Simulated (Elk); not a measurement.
Elk run on Os (P-3m1, 2 atoms in the cell): self-consistent single point.

Computed with PBE, all-electron FP-LAPW, Elk's shipped species files, APW+lo basis with extra local orbitals in Elk 10.2.4.

```yaml
crystal:
  lattice:
    - [1.35817, -2.35243, 0.00000]
    - [1.35817, 2.35243, 0.00000]
    - [0.00000, 0.00000, 4.29840]
  atoms:
    - { symbol: Os, position: [0.33333, 0.66667, 0.26163] }
    - { symbol: Os, position: [0.66667, 0.33333, 0.75000] }
```

Reference input (self-consistent single point, DFT, PBE, all-electron FP-LAPW, Elk's shipped species files, APW+lo basis with extra local orbitals): xctype = 20; rgkmax = 7.5; swidth = 0.00367493 Ha; ngridk = 6 6 4; gmaxvr = 16 1/bohr; nxlo = 2; lorbcnd = true; rmtscf = 0.83; lmaxi = 3; maxscl = 100. This run's input differs from it in these lines:

```diff
@@ -27,2 +27,8 @@
 
+epspot
+  3.7e-16
+
+epsengy
+  3.7e-14
+
 maxscl
```

Output, abridged:

```
│ Self-consistent loop started │
│ Loop number : 1 │
 total energy                :     -34567.7845860
│ Loop number : 2 │
 total energy                :     -34568.1996242
RMS change in Kohn-Sham potential (target) :   0.1550986536     (  0.3700000000E-15)
Absolute change in total energy (target)   :   0.4150381892     (  0.3700000000E-13)
│ Loop number : 3 │
 total energy                :     -34568.5610726
RMS change in Kohn-Sham potential (target) :   0.1488501603     (  0.3700000000E-15)
Absolute change in total energy (target)   :   0.4652080029     (  0.3700000000E-13)
│ Loop number : 4 │
   [... lines left out ...]
Absolute change in total energy (target)   :   0.4115936463E-06 (  0.3700000000E-13)
│ Loop number : 98 │
 total energy                :     -34564.1778493
RMS change in Kohn-Sham potential (target) :   0.5170209269E-08 (  0.3700000000E-15)
Absolute change in total energy (target)   :   0.2530432539E-06 (  0.3700000000E-13)
│ Loop number : 99 │
 total energy                :     -34564.1778494
RMS change in Kohn-Sham potential (target) :   0.4799279125E-08 (  0.3700000000E-15)
Absolute change in total energy (target)   :   0.2419255907E-07 (  0.3700000000E-13)
│ Loop number : 100 │
Reached self-consistent loops maximum

Energies :
 Fermi                       :     0.646815237968
 total energy                :     -34564.1778493

Density of states at Fermi energy :    43.82964187
 (states/Hartree/unit cell)

Estimated indirect band gap :   0.6296527725E-02
 from k-point     12 to k-point      3
Estimated direct band gap   :   0.1726686120E-01
 at k-point     12

Charges :
 core                        :    92.00000000
 valence                     :    60.00000000
 interstitial                :    4.517119279
 muffin-tins (core leakage)
  species :    1 (Os)
   atom    1                 :    73.74144036     (  0.1278688721E-05)
   atom    2                 :    73.74144036     (  0.1278688721E-05)
 total in muffin-tins        :    147.4828807
 total calculated charge     :    151.9944102
 total charge                :    152.0000000
 error                       :   0.5589826828E-02

│ Self-consistent loop stopped │
```

The run ended unconverged after 100 iterations, with both targets missed: the change in the Kohn-Sham potential was still far above its target, and the energy target lies below what double precision can resolve at so large a total energy. The printed total energy had long settled. Os is a metal: the "estimated band gap" is only the spacing between levels around the Fermi energy on this coarse k-mesh.

The starting cell has typed, rounded lattice constants, without a prior relaxation at this level. Its lattice was rescaled by up to half a per cent. One atom was moved a little off its site on purpose. Spin-orbit coupling is off. Values depend on the basis (sphere radii, cutoffs, local orbitals), which need not be converged.

Cost on one core of a shared machine: roughly 2 min.
